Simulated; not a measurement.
# ZrSiO4: response to strain

The reference is ZrSiO4 (space group I4_1/amd, No. 141).

```
ZrSiO4
1.0
   -3.30815     3.30815     2.98835
    3.30815    -3.30815     2.98835
    3.30815     3.30815    -2.98835
O Si Zr
8 2 2
Direct
  0.13461   0.31897   0.81564
  0.61539   0.93103   0.68436
  0.24667   0.93103   0.31564
  0.50333   0.31897   0.18436
  0.68103   0.86539   0.18436
  0.06897   0.75333   0.68436
  0.06897   0.38461   0.31564
  0.68103   0.49667   0.81564
  0.50000   0.50000   0.00000
  0.25000   0.75000   0.50000
  0.75000   0.25000   0.50000
  0.00000   0.00000   0.00000
```

Cartesian axes are those of the cell as printed.

Strains are applied to the cell and any free atomic positions relax; under biaxial strain the out-of-plane vector relaxes too.

Level of theory: PBEsol, PAW, 420 eV (no SOC).

Notes on the quantities. band gap: an upper bound: an edge found on the path is not a true extremum; the base alone; energy relative to the base: free energy F.

```tsv
variant	band gap	volume per atom	energy relative to the base
base	4.71 eV	10.90 Å³	0 meV/atom
biaxial strain +2.50 %, plane normal [001], relaxed out of plane	4.47 eV	11.29 Å³	+15 meV/atom
uniaxial strain ε_yy = −0.79 %	4.76 eV	10.82 Å³	+0.9 meV/atom
uniaxial strain ε_yy = −0.50 %	4.74 eV	10.85 Å³	+0.3 meV/atom
```

Whether these cells are dynamically stable was not tested.
